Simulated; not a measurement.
The reference is CsBr in the CsCl type structure (space group Pm-3m, No. 221; a = 4.3890 Å).

(Cell as relaxed with PBE.)

Levels (PAW): PBE (420 eV, spin-orbit coupling left out); PBEsol (420 eV, no spin-orbit coupling).

Each level relaxes its own structure.

```csv
quantity,PBE,PBEsol
volume per atom,42.27 Å³,?
lattice parameter a,4.389 Å,?
band gap,4.26 eV,?
gap character,"indirect, M → Γ",?
electron mass,0.32 mₑ,?
```

Q: Given the PBE results, estimate those of PBEsol.

A: 
- volume per atom, PBEsol: 38.17 Å³
- lattice parameter a, PBEsol: 4.242 Å
- band gap, PBEsol: 4.45 eV
- gap character, PBEsol: direct at Γ
- electron mass, PBEsol: 0.29 mₑ

PBE's volume per atom lies 4.105 Å³ above PBEsol's (10.8 %); PBE's lattice parameter a lies 0.147 Å above PBEsol's (3.5 %); PBE's band gap lies 0.19 eV below PBEsol's; they disagree on the gap character. Neither level is exact; PBEsol is the comparison here, not a measurement.

Effective masses come from finite differences of ±0.01 Å⁻¹. Stability against distortions was not tested.
